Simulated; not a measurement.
Here is the system:

```yaml
crystal:
  lattice:
    - [0.02024, 2.26326, 2.26098]
    - [2.29509, -0.02297, 2.30419]
    - [2.26439, 2.27576, 0.00773]
  atoms:
    - { symbol: N, position: [0.00000, 0.00000, 0.00000] }
    - { symbol: Hf, position: [0.50000, 0.50000, 0.50000] }
```

No spin polarisation.

Level of theory: PBE (PAW, scalar-relativistic without spin-orbit coupling). k-mesh 18×18×18 (Γ-centred); smearing 0.05 eV (Fermi–Dirac).

Q: Predict the pressure, band gap and space group.

A: 
* **Pressure (mean of the normal stresses, compression positive)**: -0.8 GPa
* **Band gap**: zero
* **Space group**: P-1 (No. 2)

The cells carry an imposed strain or load. Whether these cells are dynamically stable was not tested. The final runs are not spin-polarised. The cell was made from HfN in the rock salt structure (space group Fm-3m, No. 225) by this change: strain tensor (xx, yy, zz, yz, xz, xy) = (−0.19, +0.31, +0.21, −0.78, +1.12, −0.23) %.
